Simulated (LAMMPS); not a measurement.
Symmetric tilt boundaries about [001] in Mo (bcc) at 0 K, each the lowest of many starting structures. The Σ17 and Σ25 cells were one lattice constant thick along the tilt axis and the others three, so for these two, structures with a longer repeat along the axis were out of reach and the energies are upper bounds.

All values are model results, not measurements: machine-learned potential (static), pair style snap, file Mo_Chen_PRM2017.snap (LAMMPS).

```json
[
 {"rotation (°)": "22.6", "energy": "1.82 J/m²", "Σ": "13", "excess volume": "0.42 Å", "plane": "(510)"},
 {"rotation (°)": "28.1", "energy": "1.98 J/m²", "Σ": "17", "excess volume": "0.44 Å", "plane": "(410)"},
 {"rotation (°)": "36.9", "energy": "1.84 J/m²", "Σ": "5", "excess volume": "0.40 Å", "plane": "(310)"},
 {"rotation (°)": "53.1", "energy": "1.94 J/m²", "Σ": "5", "excess volume": "0.45 Å", "plane": "(210)"},
 {"rotation (°)": "67.4", "energy": "1.93 J/m²", "Σ": "13", "excess volume": "0.36 Å", "plane": "(320)"},
 {"rotation (°)": "73.7", "energy": "1.71 J/m²", "Σ": "25", "excess volume": "0.29 Å", "plane": "(430)"}
]
```
